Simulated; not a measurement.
KCl: band gap against strain

KCl (rock salt, Fm-3m, 32.484 Å³/atom at rest) under an equal strain ε in the (111) plane with the normal axis free, as in a coherent film. PBE in a plane-wave DFT program (PAW, default set), 420 eV, 9×9×9 Γ-centred mesh, Fermi-Dirac smearing 0.05 eV; ions are relaxed within the symmetry of each cell. Gaps are the smallest over the k-mesh and a band path, without spin-orbit coupling; in all rows the valence edge lies at Γ and the conduction edge at Γ.

Here s stands for strain and Eg for gap.

```csv
strain (%),gap (eV)
0.00,5.047
0.42,5.023
0.83,4.998
1.25,4.974
2.50,?
```

Q: Using a straight line, estimate the missing Eg at s = 2.50 from the other rows, showing the fit.

A: Means: s 0.62500, Eg 5.0105. About the means, the sum of products is -0.050750 and the sum of squares of s is 0.86530; the slope is their ratio. Least squares gives Eg = 5.0472 - 0.05865·s. Residuals (row less fit): -0.0002, 0.0004, -0.0005, 0.0001; standard error 0.0005 (degrees of freedom: 2). Over these rows the gap moves by -5.9 ± 0.05 eV per unit strain. At the withheld row, Eg = 5.0472 - 0.05865 × 2.50 = 4.9006 eV. The calculation gives 4.899 eV, 0.0016 eV below the prediction (1.1 % of the range of Eg in the table). The row lies outside the fitted rows, so this is an extrapolation. The fitted rows scatter only by rounding.

Rows are the converged runs of the series near zero and its far end; series whose fitted rows scatter by over a few per cent of the range, as at a crossing or softening among them, aren't shown in this form. Most that stay on the fit to the last digits aren't either.
